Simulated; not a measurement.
The parent structure is TlInTe2 (space group I4/mcm, No. 140; a = 8.403 Å, c = 7.133 Å).

It is then changed as follows: cell and atoms relaxed at a pressure of 0.3 GPa.

Levels (PAW): PBEsol (420 eV, spin-orbit coupling left out); PBEsol+SOC (420 eV, spin-orbit coupling included).

The geometry is relaxed with PBEsol.

| Item | Value |
|---|---|
| PBEsol smallest direct gap | 0.35 eV |
| PBEsol pressure | 3.0 kbar |
| PBEsol width of the top valence band | 1.26 eV |

With PBEsol+SOC at the same geometry, the smallest direct gap shrinks by 0.17 eV to 0.18 eV; the pressure hardly moves (3.0 kbar against 2.4 kbar); the electron mass amounts to 0.41 mₑ along the c axis, 0.22 mₑ across it (at Z₀); the width of the top valence band falls by 0.077 eV to 1.19 eV.

Single points use the geometry relaxed with PBEsol. Differences between runs with and without spin-orbit coupling are approximate. Spin-orbit coupling, missing from the scalar runs, can matter with Te and Tl. Load acts through the strain it causes; cell and atoms are relaxed under it. Effective masses come from finite differences of ±0.01 Å⁻¹. Stability against distortions was not tested. A zero or small gap of TlInTe2 can be the functional's error rather than a property of the material.
